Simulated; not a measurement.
The work function (top / bottom face where they differ) in a series of structures.

Cell A: a slab of Al (fcc, Fm-3m) cut along (111), 4 atoms, hexagonal cell of 2.86 Å (7.1 Å²), symmetry P-3m1, 7.0 Å thick under 16 Å of vacuum, in-plane vectors held at the crystal's; planes from bottom to top: Al × 4; all atoms within 0.5 Å of the crystal's sites, so no reconstruction; spin state with PBE: run without spin, k-point mesh 18×18×1.
```yaml
crystal:
  lattice:
    - [2.85750, 0.00000, 0.00000]
    - [1.42875, 2.47466, 0.00000]
    - [0.00000, 0.00000, 22.99941]
  atoms:
    - { symbol: Al, position: [0.00000, 0.00000, 0.34782] }
    - { symbol: Al, position: [0.33333, 0.33333, 0.44992] }
    - { symbol: Al, position: [0.66667, 0.66667, 0.55008] }
    - { symbol: Al, position: [0.00000, 0.00000, 0.65218] }
```

Cell B: a slab of Al (fcc, Fm-3m) cut along (111), 6 atoms, hexagonal cell of 2.86 Å (7.1 Å²), symmetry P-3m1, 11.7 Å thick under 16 Å of vacuum, in-plane vectors held at the crystal's; planes from bottom to top: Al × 6; all atoms within 0.5 Å of the crystal's sites, so no reconstruction; spin state with PBE: run without spin, k-point mesh 18×18×1.
```yaml
crystal:
  lattice:
    - [2.85750, 0.00000, 0.00000]
    - [1.42875, 2.47466, 0.00000]
    - [0.00000, 0.00000, 27.66568]
  atoms:
    - { symbol: Al, position: [0.33333, 0.33333, 0.28850] }
    - { symbol: Al, position: [0.66667, 0.66667, 0.37362] }
    - { symbol: Al, position: [0.00000, 0.00000, 0.45770] }
    - { symbol: Al, position: [0.33333, 0.33333, 0.54230] }
    - { symbol: Al, position: [0.66667, 0.66667, 0.62638] }
    - { symbol: Al, position: [0.00000, 0.00000, 0.71150] }
```

Cell C: a slab of Al (fcc, Fm-3m) cut along (111), 8 atoms, hexagonal cell of 2.86 Å (7.1 Å²), symmetry P-3m1, 16.4 Å thick under 16 Å of vacuum, in-plane vectors held at the crystal's; planes from bottom to top: Al × 8; all atoms within 0.5 Å of the crystal's sites, so no reconstruction; spin state with PBE: run without spin, k-point mesh 18×18×1.
```xyz
8
Lattice="2.8575 0.0000 0.0000 1.4287 2.4747 0.0000 0.0000 0.0000 32.3320" Properties=species:S:1:pos:R:3 pbc="T T T"
Al     2.8575     1.6498     7.9719
Al     0.0000     0.0000    10.3322
Al     1.4287     0.8249    12.6594
Al     2.8575     1.6498    14.9969
Al     0.0000     0.0000    17.3350
Al     1.4287     0.8249    19.6725
Al     2.8575     1.6498    21.9997
Al     0.0000     0.0000    24.3600
```

Cell D: a slab of Al (fcc, Fm-3m) cut along (111), 10 atoms, hexagonal cell of 2.86 Å (7.1 Å²), symmetry P-3m1, 21.0 Å thick under 16 Å of vacuum, in-plane vectors held at the crystal's; planes from bottom to top: Al × 10; all atoms within 0.5 Å of the crystal's sites, so no reconstruction; spin state with PBE: run without spin, k-point mesh 18×18×1.
```
CELL_PARAMETERS angstrom
      2.85750     0.00000     0.00000
      1.42875     2.47466     0.00000
      0.00000     0.00000    36.99823
ATOMIC_POSITIONS crystal
  Al 0.00000 0.00000 0.21652
  Al 0.33333 0.33333 0.28012
  Al 0.66667 0.66667 0.34274
  Al 0.00000 0.00000 0.40578
  Al 0.33333 0.33333 0.46869
  Al 0.66667 0.66667 0.53131
  Al 0.00000 0.00000 0.59422
  Al 0.33333 0.33333 0.65726
  Al 0.66667 0.66667 0.71988
  Al 0.00000 0.00000 0.78348
```

All numbers come from an electronic-structure code, plane waves with PAW, the program's default PAW set, cutoff 420 eV. The structures are at rest with PBE, within the held lattices. Neutral cells; Fermi-Dirac smearing of at most 0.10 eV in the solids, energies taken to zero width. No structure search was made; lower ones may exist. No correction for cell size. A dispersion term ran beside these levels; it doesn't touch the electrons. Vacuum level less Fermi level; the slabs are metallic.

Q: Give the work function (top / bottom face where they differ) (eV) at the level PBE, cell by cell.

A: 
```
cell   PBE
----  ----
A     4.04
B     4.04
C     4.08
D     4.03
```

With PBE the top face's value differs by no more than 0.05 eV between the cells.
